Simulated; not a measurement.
Consider Mo in the diamond structure (space group Fd-3m, No. 227; a = 5.611 Å; a hypothetical phase, not in the database extracts checked). Axes: x, y, z lie along the cube axes.

Method: PBEsol (PAW, no SOC).

Free-standing slabs (2 atom(s) a layer) normal to [110] with 15 Å of vacuum; in-plane cell held at bulk, atoms relaxed.

One change was made to it. Results:

The band gap is still zero; the shortest interatomic distance falls by 30.56 pm (242.9 pm → 212.4 pm).

Which of these changes matches the shifts?
(A) 2 layers
(B) 1 layer
(C) 7 layers

C, 7 layers. This slab did not keep the diamond structure: on relaxation it collapsed along its normal into a denser arrangement, with an energy per atom about equal to the bulk diamond phase's despite its two surfaces. The short distance belongs to that collapsed structure and is not a plain surface contraction. For comparison, the shortest interatomic distance in the other runs: 2 layers gives 235.6 pm; 1 layer gives 236.7 pm.

Stability against distortions was not tested. All final runs are without spin polarisation. Magnetic states of this hypothetical phase and its slabs are therefore not ruled out.
